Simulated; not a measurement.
Consider a 16-atom cell of (Al,Ga)(P,As) started in the zinc blende structure, site fractions Al 0.375, Ga 0.625, P 0.500, As 0.500, short-range order -0.07 among the nearest mixed sites of the first mixed sublattice (0 is random, a negative value favours unlike neighbours), space group P1 at the end. Its start:

```
CELL_PARAMETERS angstrom
      0.00732     5.60201     5.59661
      5.60611     0.00408     5.59986
      5.61660     5.61575    -0.00642
ATOMIC_POSITIONS crystal
  Al 0.00484 0.00320 0.00476
  Ga 0.99599 0.99514 0.49634
  Al 0.00860 0.49166 0.99160
  Ga 0.99469 0.50776 0.50702
  Ga 0.49148 0.00709 0.99284
  Ga 0.50776 0.99289 0.50684
  Al 0.50400 0.50565 0.98631
  Ga 0.49557 0.49622 0.50959
  P  0.12396 0.12488 0.12775
  As 0.12311 0.12394 0.62567
  As 0.12080 0.62242 0.12655
  P  0.12586 0.62575 0.62418
  As 0.62430 0.12468 0.12389
  P  0.62546 0.12657 0.62376
  As 0.62602 0.62500 0.12538
  P  0.62590 0.62435 0.62235
```

The mixing enthalpy is taken against the end members in the zinc blende type, relaxed in the same cell and mesh, weighted by the products of the site fractions.

Values marked by level come from PBE (plane waves to 420 eV, PAW); PBE with spin-orbit coupling (plane waves to 420 eV, PAW). Geometries and values that name no level are of the first. Values not marked SOC have no spin–orbit coupling; PBE gaps are too small against experiment. Its k-point mesh 4×4×4, Fermi–Dirac width 0.01 eV.

```
end member  weight  volume per atom (Å³)  PBE gap (eV)
----------  ------  --------------------  ------------
AlP          0.188                 20.91          1.63
AlAs         0.188                 23.52          1.51
GaP          0.312                 20.88          1.57
GaAs         0.312                 23.70          0.16
```

**Question.** Predict the alloy's volume, bond lengths, mixing enthalpy and gap.

**Answer.** 
* **volume per atom**: 22.18 Å³
* **Ga–P bonds (within 1.22 times the sum of covalent radii)**: 2.413 Å on average, from 2.402 to 2.426 (12)
* **Al–As bonds (within 1.22 times the sum of covalent radii)**: 2.450 Å on average, from 2.444 to 2.459 (8)
* **As–Ga bonds (within 1.22 times the sum of covalent radii)**: 2.470 Å on average, from 2.464 to 2.479 (8)
* **Al–P bonds (within 1.22 times the sum of covalent radii)**: 2.391 Å on average, from 2.383 to 2.400 (4)
* **mixing enthalpy per site of the first mixed sublattice**: 32 meV
* **departure of the mean lattice parameter from Vegard's line**: under 0.15 %, inside the noise of the relaxations
* **PBE gap over the mesh and listed points off it**: 1.06 eV
* **PBE+SOC gap over the mesh and listed points off it**: 0.99 eV
